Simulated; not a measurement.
# The (111)B surface of zinc-blende CdTe, Te-terminated, 2x2 with 1 H on 4 top atoms (bottom of the slab: 2 H on 4 bottom sites)

Method: PBE (plane waves to 420 eV, PAW).

Slab: 35 atoms, 16.0 Å thick at the start with caps and adatoms; k 3x3x1, smearing 0.025 eV, dipole-corrected; 8 atoms held, the rest relaxed; symmetry of the start imposed; spin-polarised, no spin-orbit, no U. The slab shows no gap over 0.04 eV on its mesh. The starting moment vanished. It is one candidate, not shown to be the stable structure of the face.

* **work function of the top face**: 5.74 eV
* **energy released by relaxation**: 1.29 eV
* **cost**: very roughly 2.8 core-hours
